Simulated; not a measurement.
Band offset of CdSe/CdTe (001) on CdSe by the potential line-up, from a (001) superlattice of 6 double layers of CdSe and 6 of CdTe (both in the zinc blende type), in-plane lattice that of CdSe; the cell holds Cd12Se6Te6 (CdSe held in this type, which need not be the stable form). Offsets are the edge of CdTe less that of CdSe.

Values marked by level come from PBE (plane waves to 420 eV, PAW); r2SCAN (plane waves to 500 eV, PAW); HSE06 (plane waves to 420 eV, PAW). Geometries and values that name no level are of the first. No spin–orbit coupling; with elements this heavy it can move edges by tenths of an eV. Its k-point mesh 6×6×1, Fermi–Dirac width 0.01 eV. HSE06 ran on meshes of its own (4×4×1, 5×5×3); its edges and gaps are taken over the mesh and over extra points off it, mostly where PBE has its edges.

```json
[
 {"quantity (eV)": "valence edge over the bulk's mean potential (HSE06)", "CdSe": "-0.226", "CdTe": "-0.108"},
 {"quantity (eV)": "conduction edge over the same (HSE06)", "CdSe": "1.184", "CdTe": "1.203"}
]
```

In the superlattice the mean electrostatic potential energy in CdTe lies +0.662 eV against that in CdSe (PBE).

Work out the offsets and the type of alignment.

Valence: -0.108 − (-0.226) + (+0.662) = +0.78 eV. Conduction: 1.203 − (1.184) + (+0.662) = +0.68 eV. The junction is type II (staggered).
